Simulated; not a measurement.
YN under load (space group Fm-3m), r2SCAN, rigid bands. Condition of this run: hydrostatic pressure of 12 GPa (compression positive) (the target of the relaxation). Band gap 0.42 eV, N_c = 1.05e19 cm⁻³ and N_v = 3.54e19 cm⁻³ at 300 K, conductivity masses of 0.186 mₑ (electrons) and 0.483 mₑ (holes). Take k_BT = 0.02585 eV.

Question: Find the intrinsic carrier density and the intrinsic Fermi level.

Answer: n_i = √(N_c N_v) exp(−E_g/2k_BT) = 1.93e19 × exp(−8.12) = 5.7e15 cm⁻³. The level lies (k_BT/2) ln(N_v/N_c) = 16 meV from mid-gap (positive towards the conduction band). Each 0.1 eV added to the gap lowers n_i by a factor of 6.9.

Question: What thermal injection velocity √(2k_BT/πm) limits a ballistic channel?

Answer: 1.25e7 cm/s for electrons and 7.74e6 cm/s for holes, a ratio of √(m_h/m_e) = 1.61, for dilute carriers.

Question: What built-in voltage has an abrupt junction with N_A = 1e17 and N_D = 1e18 cm⁻³, all dopants ionised?

Answer: V_bi = E_g/e − (k_BT/e) ln(N_c N_v/(N_A N_D)) = 0.42 − 0.02585 × 8.22 = 0.21 V, for the computed gap.

Rigid bands with the computed gap; masses take one relaxation time for all states. Spin-orbit coupling is left out; where it splits the top of the valence band, N_v and the p-type Seebeck coefficient come out somewhat high without it. Geometry: cell and atoms relaxed with PBEsol.
